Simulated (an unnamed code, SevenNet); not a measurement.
How well does each level of theory give the bulk modulus of α-quartz-type GeO₂ (metastable phase)?

Reference value: 42 GPa (measured, room temperature, not corrected to a static lattice, from measured elastic constants; as tabulated in Sevik and Bulutay (2007), arXiv:cond-mat/0610176).

| level (code) | value (GPa) | cell (Å³/atom) |
|---|---|---|
| SevenNet-0 | 33.8 | 14.32 |
| LDA (unnamed code) | ___ | 12.92 |
| PBE (unnamed code) | 36.8 | 14.39 |
| PBE-D4 (unnamed code) | 39.4 | 13.57 |
| r²SCAN (unnamed code) | 40.1 | 13.59 |

**Question.** Complete the blanks.

**Answer.** 
- LDA (unnamed code), value (GPa): 38.9

Differences against the reference: SevenNet-0 -19.5 %, LDA -7.4 %, PBE -12.4 %, PBE-D4 -6.2 %, r²SCAN -4.5 %.

The reference is not for a static lattice or low temperature, so close values are not ranked against it.

The reference isn't brought to a static lattice, while the calculations are for one, so the differences are not the levels' errors alone. A static lattice is as a rule stiffer than a warm one, by over a tenth in soft solids.  Each level is taken at its own relaxed cell. Cutoffs differ between the levels. The unnamed code's density-functional and Hartree–Fock values are scalar-relativistic unless marked +SOC, with PAW data made under PBE.

Machine-learned potentials (SevenNet-0) are trained on DFT data: a solid inside that data is no test of them.

Differences are worked out from the printed values.
